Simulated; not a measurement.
# By hand: energy of the reaction between neutral defects in Si (diamond, Fd-3m)

Subject: the energy of the reaction between neutral defects in Si (diamond, Fd-3m). Reaction: cell B → cell A + Si (diamond). Negative: the products are lower in energy.

A: a supercell of 64 sites of Si (diamond, Fd-3m) with Au on a Si site (4 Si at 2.42 Å); an odd number of electrons; spin state with PBE: no moments.

B: a supercell of 64 sites of Si (diamond, Fd-3m) with Au off the lattice sites (10 Si at 2.51–2.79 Å); an odd number of electrons; spin state with PBE: no moments.

Method: PAW, neutral cells at 0 K with nuclei at rest, on structures from PBE. The program runs with its default PAW set. Other levels take these structures. The lattices are those relaxed with PBE, so at other levels the solids can be strained. Larger cells are relaxed from a start prepared with the learned potential CHGNet till forces fall under 0.03 eV/Å, which some starts already meet. A dispersion term (D3(BJ), or D4 for r2SCAN) was computed beside these levels and is taken off wherever the name lacks it. The PAW files were made for PBE and serve at the other functionals too. Space groups of crystals are read within 0.01 Å. Spin-orbit coupling is left out. Cell A has symmetry P-43m within 0.02 Å and got no random move, so less symmetric positions, which may lie lower, weren't tried. With an odd number of electrons and no moments, both cells have levels filled in part and equally in both spins; an isolated neutral defect would hold an unpaired electron, and such a state may lie lower.

Total energies of the cells in eV, at zero smearing width. They compare only within one column; the weights balance every element.

```tsv
cell	atoms	weight	r2SCAN
A: Si:Au_Si	64	+1	-53422.97790
B: Si:Au_i	65	−1	-54060.81449
Si (diamond)	64	+1/64	-40900.05066
```

r2SCAN: (-53422.97790) − (-54060.81449) + 1/64 × (-40900.05066) = -1.227 eV.

What follows from the r2SCAN value: Per mole of the reaction as written, -1.227 eV × 96.485 = -118.4 kJ.
